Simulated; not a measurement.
```yaml
crystal:
  lattice:
    - [14.00000, 0.00000, 0.00000]
    - [0.00000, 14.00000, 0.00000]
    - [0.00000, 0.00000, 2.68872]
  atoms:
    - { symbol: Al, position: [0.39093, 0.39093, 0.50000] }
    - { symbol: Al, position: [0.39093, 0.60907, 0.50000] }
    - { symbol: Ru, position: [0.50000, 0.50000, 0.00000] }
    - { symbol: Al, position: [0.60907, 0.39093, 0.50000] }
    - { symbol: Al, position: [0.60907, 0.60907, 0.50000] }
```

Calculation: PBE (plane waves to 420 eV, PAW). Mesh 1×1×20. No spin polarisation, so a magnetic state wasn't tested. One-dimensional cell, images about 11 Å apart. A model structure. Only distortions within the start's symmetry and period were free. Buckling under compression is shut out by symmetry and the short period.

**Question.** Say what this body is, and give its properties.

**Answer.** Bare RuAl wire along [100], square section, 5 atoms a period. An idealised model, cut from the bulk lattice.
| Quantity | Result |
|---|---|
| largest distance between nuclei across the axis | 4.32 Å |
| PBE gap | none (under 0.01 eV) |
| crossings of the Fermi level between Γ and the zone edge (49 points) | 4, each for both spins (ideal conductance 4 × 2e²/h) |
| work function (PBE) | 3.97 eV |
| axial stiffness dF/dε | 91 nN |
